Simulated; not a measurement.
Effect of biaxial strain −2.50 %, plane normal [111], relaxed out of plane on Pd

Start from Pd in the fcc (Cu type) structure (space group Fm-3m, No. 225; a = 3.945 Å; relaxed with 0.1 eV smearing). Axes: x, y, z lie along the cube axes.

Perturbation: compressive biaxial strain of 2.50 % in the plane normal to [111], as in epitaxy on a mismatched substrate; the out-of-plane cell vector and the atoms relax.

The values are results of PBE/PAW, no spin-orbit coupling, not measurements. k-mesh 29×29×29 (Γ-centred); smearing 0.1 eV (Fermi–Dirac).

```tsv
quantity	base	changed	shift
volume per atom	15.35 Å³	14.93 Å³	-0.42 Å³
space group	Fm-3m (No. 225)	R-3m (No. 166)	–
shortest interatomic distance	2.790 Å	2.720 Å	-0.070 Å
energy relative to the base (free energy F)	0 meV/atom	+18 meV/atom	+18 meV/atom
pressure (mean of the normal stresses, compression positive)	0.0 GPa	5.5 GPa	+5.5 GPa
band gap	zero	zero	–
out-of-plane strain	–	+2.31 %	–
ratio −ε⊥/ε∥	–	0.92	–
```

Whether these cells are dynamically stable was not tested. The final runs are not spin-polarised.
